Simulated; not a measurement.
Subject: the formation energy of the neutral V_C + V_Si in SiC (4H, P6₃mc). Reaction: 95 SiC (4H) → cell A.

Cell A: a supercell of 192 sites of SiC (4H, P6₃mc) with one empty Si site amid 4 C; one empty C site amid 4 Si; the closest two of these centres are 1.9 Å apart; spin state with PBE: parallel moments, net moment 2.0 μB a cell, k-point mesh 2×2×1.
```
CELL_PARAMETERS angstrom
     10.71835     0.00000     0.00000
     -5.35917     9.28236     0.00000
      0.00000     0.00000    20.25867
ATOMIC_POSITIONS crystal
  Si 0.16933 0.50085 0.46988
  Si 0.16602 0.66655 0.21884
  Si 0.00106 0.50065 0.34397
  Si 0.99969 0.49976 0.09384
  C  0.16969 0.50032 0.37513
  C  0.16656 0.66655 0.12502
  C  0.00010 0.49988 0.25031
  C  0.99976 0.49991 0.00036
  Si 0.16632 0.49982 0.96883
  Si 0.16630 0.66654 0.71917
  Si 0.99963 0.49978 0.84395
  Si 0.00030 0.50013 0.59405
  C  0.16633 0.49982 0.87506
  C  0.16623 0.66654 0.62564
  C  0.99958 0.49970 0.75048
  C  0.99981 0.49923 0.50003
  Si 0.33503 0.83226 0.46989
  Si 0.33316 0.00017 0.21886
  Si 0.16696 0.83245 0.34397
  Si 0.16648 0.83335 0.09384
  C  0.33591 0.83281 0.37514
  C  0.33304 0.00002 0.12500
  C  0.16677 0.83322 0.25031
  C  0.16639 0.83318 0.00036
  Si 0.33305 0.83328 0.96883
  Si 0.33303 0.99997 0.71895
  Si 0.16640 0.83331 0.84395
  Si 0.16672 0.83295 0.59406
  C  0.33305 0.83327 0.87506
  C  0.33305 0.00009 0.62497
  C  0.16642 0.83338 0.75048
  C  0.16712 0.83384 0.50004
  Si 0.16637 0.99986 0.46957
  Si 0.16607 0.16639 0.21886
  Si 0.99832 0.99927 0.34397
  Si 0.99970 0.99976 0.09384
  C  0.16635 0.99987 0.37499
  C  0.16622 0.16643 0.12500
  C  0.99929 0.99947 0.25031
  C  0.99962 0.99984 0.00036
  Si 0.16635 0.99988 0.96895
  Si 0.16626 0.16645 0.71895
  Si 0.99976 0.99984 0.84395
  Si 0.99909 0.99952 0.59405
  C  0.16636 0.99988 0.87520
  C  0.16616 0.16637 0.62497
  C  0.99980 0.99981 0.75048
  C  0.99957 0.99912 0.50004
  Si 0.33393 0.33611 0.46989
  Si 0.33233 0.49920 0.21823
  Si 0.16572 0.33260 0.34387
  Si 0.16610 0.33295 0.09373
  C  0.33345 0.33653 0.37514
  C  0.33293 0.49978 0.12467
  C  0.16617 0.33302 0.25015
  C  0.16628 0.33313 0.00028
  Si 0.33296 0.33317 0.96883
  Si 0.33305 0.49991 0.71894
  Si 0.16630 0.33315 0.84387
  Si 0.16661 0.33346 0.59417
  C  0.33297 0.33319 0.87506
  C  0.33295 0.49981 0.62532
  C  0.16625 0.33311 0.75036
  C  0.16546 0.33232 0.50029
  Si 0.49968 0.83389 0.21823
  Si 0.33302 0.66659 0.34271
  Si 0.33298 0.66655 0.09363
  C  0.49969 0.83331 0.12466
  C  0.33406 0.66655 0.24978
  C  0.33299 0.66654 0.00022
  Si 0.49968 0.66654 0.96881
  Si 0.49968 0.83316 0.71894
  Si 0.33305 0.66655 0.84392
  Si 0.33421 0.66655 0.59352
  C  0.49969 0.66655 0.87510
  C  0.49969 0.83329 0.62532
  C  0.33302 0.66654 0.75052
  C  0.32152 0.66655 0.50271
  Si 0.49969 0.16728 0.46963
  Si 0.49969 0.33285 0.21884
  Si 0.33377 0.16789 0.34397
  Si 0.33289 0.16654 0.09384
  C  0.49969 0.16712 0.37503
  C  0.49969 0.33342 0.12502
  C  0.33302 0.16696 0.25031
  C  0.33306 0.16662 0.00036
  Si 0.49969 0.16661 0.96885
  Si 0.49969 0.33314 0.71918
  Si 0.33293 0.16649 0.84395
  Si 0.33328 0.16715 0.59406
  C  0.49969 0.16660 0.87506
  C  0.49970 0.33307 0.62564
  C  0.33284 0.16643 0.75048
  C  0.33239 0.16666 0.50004
  Si 0.66544 0.50187 0.46989
  Si 0.66704 0.66656 0.21824
  Si 0.49968 0.49967 0.34269
  Si 0.49969 0.49984 0.09363
  C  0.66594 0.50278 0.37514
  C  0.66645 0.66655 0.12467
  C  0.49969 0.50092 0.24979
  C  0.49969 0.49986 0.00023
  Si 0.66642 0.49990 0.96883
  Si 0.66632 0.66654 0.71894
  Si 0.49969 0.49990 0.84391
  Si 0.49969 0.50105 0.59356
  C  0.66641 0.49991 0.87506
  C  0.66644 0.66655 0.62531
  C  0.49969 0.49987 0.75051
  C  0.49969 0.48821 0.50275
  Si 0.83008 0.83122 0.46988
  Si 0.83337 0.00022 0.21884
  Si 0.66639 0.83330 0.34271
  Si 0.66640 0.83325 0.09362
  C  0.82968 0.83032 0.37514
  C  0.83282 0.99968 0.12502
  C  0.66531 0.83218 0.24978
  C  0.66638 0.83324 0.00022
  Si 0.83306 0.83319 0.96882
  Si 0.83309 0.99993 0.71918
  Si 0.66634 0.83319 0.84391
  Si 0.66518 0.83204 0.59354
  C  0.83305 0.83318 0.87506
  C  0.83317 0.00001 0.62564
  C  0.66636 0.83321 0.75052
  C  0.67792 0.84478 0.50273
  Si 0.66436 0.99696 0.46989
  Si 0.66623 0.16669 0.21887
  Si 0.49969 0.00052 0.34388
  Si 0.49969 0.00015 0.09373
  C  0.66348 0.99660 0.37514
  C  0.66635 0.16667 0.12500
  C  0.49969 0.00007 0.25015
  C  0.49969 0.99996 0.00028
  Si 0.66633 0.99992 0.96883
  Si 0.66635 0.16663 0.71895
  Si 0.49969 0.99994 0.84387
  Si 0.49969 0.99964 0.59417
  C  0.66632 0.99990 0.87506
  C  0.66634 0.16674 0.62497
  C  0.49969 0.99997 0.75037
  C  0.49969 0.00078 0.50029
  Si 0.83305 0.33321 0.46958
  Si 0.83331 0.50001 0.21886
  Si 0.66561 0.33381 0.34397
  Si 0.66649 0.33333 0.09384
  C  0.83304 0.33322 0.37499
  C  0.83316 0.49990 0.12500
  C  0.66636 0.33362 0.25031
  C  0.66633 0.33325 0.00036
  Si 0.83302 0.33321 0.96895
  Si 0.83311 0.49988 0.71895
  Si 0.66646 0.33326 0.84395
  Si 0.66611 0.33357 0.59406
  C  0.83302 0.33321 0.87520
  C  0.83323 0.49990 0.62496
  C  0.66653 0.33327 0.75048
  C  0.66700 0.33396 0.50004
  Si 0.00043 0.66654 0.46963
  Si 0.99984 0.83308 0.21886
  Si 0.83365 0.66656 0.34387
  Si 0.83329 0.66655 0.09373
  C  0.00024 0.66655 0.37503
  C  0.99981 0.83321 0.12500
  C  0.83320 0.66655 0.25015
  C  0.83311 0.66655 0.00028
  Si 0.99976 0.66655 0.96885
  Si 0.99978 0.83320 0.71895
  Si 0.83308 0.66654 0.84387
  Si 0.83278 0.66655 0.59417
  C  0.99975 0.66655 0.87506
  C  0.99989 0.83320 0.62497
  C  0.83312 0.66654 0.75036
  C  0.83391 0.66655 0.50029
  Si 0.99895 0.16580 0.46963
  Si 0.99954 0.33293 0.21886
  Si 0.83243 0.16519 0.34397
  Si 0.83291 0.16655 0.09384
  C  0.99914 0.16599 0.37503
  C  0.99957 0.33308 0.12500
  C  0.83262 0.16613 0.25031
  C  0.83298 0.16647 0.00036
  Si 0.99962 0.16648 0.96886
  Si 0.99960 0.33311 0.71895
  Si 0.83298 0.16660 0.84395
  Si 0.83267 0.16593 0.59406
  C  0.99963 0.16649 0.87506
  C  0.99950 0.33300 0.62497
  C  0.83296 0.16665 0.75048
  C  0.83227 0.16642 0.50004
```

Reference: SiC (4H, P6₃mc), 192 atoms in the cell, the relaxed perfect crystal repeated, atoms not moved again, k-point mesh 2×2×1 on the run's own vectors.

Plane-wave PAW calculations with the program, its default PAW set, cutoff 420 eV, 500 eV for r2SCAN. The structures are at rest with PBE, within the held lattices; other levels are single points on them. Neutral cells; Fermi-Dirac smearing of at most 0.05 eV in the solids, energies taken to zero width. The lattices are those relaxed with PBE, so at other levels the solids can be strained, which adds to the spread. Larger cells are relaxed from a start prepared with the learned potential CHGNet, on a coarser mesh till forces fall under 0.03 eV/Å, which some starts already meet. A dispersion term (D3(BJ), or D4 for r2SCAN) was computed beside these levels and is taken off wherever the name lacks it. The PAW files were made for PBE and serve at the other functionals too. Space groups of crystals are read within 0.01 Å. No zero-point or thermal terms. Cells are local rest points, mostly with their start's symmetry. No search over spin orders was made beyond those shown. Values are for these cell sizes. Mesh and cell size may move defect energies by 0.1 eV or more.

Task: Predict the value from HSE06.

Result: 8.28 eV, for 95 SiC (4H) → cell A.

Task: What do the other levels give, and how wide is the spread?

Result: 
```tsv
Method	value (eV)	less HSE06
r2SCAN	7.81	-0.47
```

The levels shown span 0.47 eV, from r2SCAN (7.81) to HSE06 (8.28).
